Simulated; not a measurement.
An input for BN 8H (hchhhhhc) (a stacking that need not occur in nature):

Input:
```yaml
crystal:
  lattice:
    - [2.563050381, 0.0, 0.0]
    - [-1.28152519, 2.21966674, -0.000000018]
    - [0.0, -0.000000134, 16.741774783]
  atoms:
    - { symbol: B, position: [0.0, 0.0, 0.0] }
    - { symbol: N, position: [0.0, 0.0, 0.09375] }
    - { symbol: B, position: [0.6666667, 1.3333333, 0.125] }
    - { symbol: N, position: [0.6666667, 1.3333333, 0.21875] }
    - { symbol: B, position: [0.3333333, 0.6666667, 0.25] }
    - { symbol: N, position: [0.3333333, 0.6666667, 0.34375] }
    - { symbol: B, position: [0.6666667, 1.3333333, 0.375] }
    - { symbol: N, position: [0.6666667, 1.3333333, 0.46875] }
    - { symbol: B, position: [0.3333333, 0.6666667, 0.5] }
    - { symbol: N, position: [0.3333333, 0.6666667, 0.59375] }
    - { symbol: B, position: [0.6666667, 1.3333333, 0.625] }
    - { symbol: N, position: [0.6666667, 1.3333333, 0.71875] }
    - { symbol: B, position: [0.3333333, 0.6666667, 0.75] }
    - { symbol: N, position: [0.3333333, 0.6666667, 0.84375] }
    - { symbol: B, position: [0.6666667, 1.3333333, 0.875] }
    - { symbol: N, position: [0.6666667, 1.3333333, 0.96875] }
basis:
  ecutwfc: 420
  ecutrho_ratio: 4
  xc_grid: 2
kpoints:
  mp_grid: { grid: [9, 9, 2] }
hamiltonian:
  xc: pbe
  dispersion: none
  pseudopotentials: { kind: paw }
scf:
  n_extra_bands: 10
  occupations: { method: fermi_dirac, width: 0.01 }
output:
  forces: true
  stress: true
  eigenstates:
    kpoints:
      - [0, 0, 0]
      - [0.5, 0, 0]
      - [0.5, 0, 0.5]
    e_range: [-4.0, 6.0]
    localisation: true
relax:
  f_tol: 0.01
  max_steps: 60
  cell: { stress_tol: 0.03 }
```

Level of theory: PBE (plane waves to 420 eV, PAW). No spin–orbit coupling. Its k-point mesh 9×9×2, Fermi–Dirac width 0.01 eV.

Problem. What does the end of the output print (band table and long remarks left out, numbers rounded to eight decimals)?

Solution. 
```
SCF converged after 8 iterations
Free energy (F): -4338.011770 eV
Harris-Foulkes:  -4338.011770 eV  (|F-HF|=1.82e-12)
Internal energy: -4338.011770 eV  (E = F + TS)
E sigma→0 (E₀):  -4338.011770 eV
Fermi energy:    13.981965 eV
--- Per-component energies (eV) ---
  E_band       = 204.631942
  E_kinetic    = 1480.742069
  E_local      = -1416.010971  (includes V_loc(G=0)·N_el)
  E_nonlocal   = 452.161861
  E_hartree    = 397.690408
  E_xc         = -746.606381
  E_vxc        = -928.581888  (∫ρ·V_xc dr)
  E_paw        = -1651.170064  (= ΣΔE_a)
  E_vpaw       = -179.060755  (= ΣTr[D̂ρ^β])
  E_aug_tail   = 0.000811  (compensation charges beyond the density's cutoff)
  E_ewald      = -2854.819502
  E_smearing   = 0.000000  (= −TS)
  E_closure    = 0.000000  (closes the sum)
  Σ components = -4338.011770   (vs F -4338.011770, Δ=0.00e0)
--- Forces (eV/Å), atoms counted from 1 ---
  atom   1  B      0.00000000     0.00000000     0.00001447
  atom   2  N     0.00000000     0.00000000     0.00006764
  atom   3  B     0.00000000    0.00000000    -0.00014635
  atom   4  N      0.00000000     0.00000000     0.00007812
  atom   5  B     0.00000000    0.00000000    -0.00002243
  atom   6  N      0.00000000     0.00000000     0.00004713
  atom   7  B      0.00000000    0.00000000    -0.00006109
  atom   8  N     0.00000000     0.00000000     0.00007482
  atom   9  B     0.00000000    0.00000000    -0.00007552
  atom  10  N      0.00000000     0.00000000     0.00007290
  atom  11  B      0.00000000    0.00000000    -0.00007562
  atom  12  N     0.00000000     0.00000000     0.00004978
  atom  13  B     0.00000000    0.00000000    -0.00002675
  atom  14  N      0.00000000     0.00000000     0.00009596
  atom  15  B      0.00000000    0.00000000    -0.00015177
  atom  16  N     0.00000000     0.00000000     0.00005900
  max |Σ_I F_I| component: 2.84e-7 eV/Å
--- Stress (GPa, compression-positive) ---
       -0.003172       0.000000      0.000000
        0.000000      -0.003172       0.000000
       0.000000       0.000000       0.001053
  P = ⅓ Tr σ = -0.0018 GPa (-0.018 kbar)
--- Relaxed structure (5 steps of the walk, 5 accepted, 2 SCFs on fresh bases) ---
  F+E_penalty+E_count = -4338.01176979 eV   max|allowed force component| = 1.518e-4 eV/Å   (the final SCF, on the basis selected at the relaxed cell)
  cell:  # Å, volume = 95.4233 Å³
    - [2.55654142, 0.0, 0.0]
    - [-1.27827071, 2.21402982, 0.0]
    - [0.0, 0.0, 16.85846847]
  atoms:
    - { symbol: B, position: [0.0, 0.0, -8.64977645e-5] }
    - { symbol: N, position: [0.0, 0.0, 0.09384549] }
    - { symbol: B, position: [0.66666667, 1.33333333, 0.12497922] }
    - { symbol: N, position: [0.66666667, 1.33333333, 0.21811169] }
    - { symbol: B, position: [0.33333333, 0.66666667, 0.24936708] }
    - { symbol: N, position: [0.33333333, 0.66666667, 0.34327718] }
    - { symbol: B, position: [0.66666667, 1.33333333, 0.37469972] }
    - { symbol: N, position: [0.66666667, 1.33333333, 0.46854351] }
    - { symbol: B, position: [0.33333333, 0.66666667, 0.49997959] }
    - { symbol: N, position: [0.33333333, 0.66666667, 0.59381892] }
    - { symbol: B, position: [0.66666667, 1.33333333, 0.62525668] }
    - { symbol: N, position: [0.66666667, 1.33333333, 0.71909339] }
    - { symbol: B, position: [0.33333333, 0.66666667, 0.75052794] }
    - { symbol: N, position: [0.33333333, 0.66666667, 0.84438641] }
    - { symbol: B, position: [0.66666667, 1.33333333, 0.87553712] }
    - { symbol: N, position: [0.66666667, 1.33333333, 0.96866258] }
```

Cost: roughly 60 core-seconds.
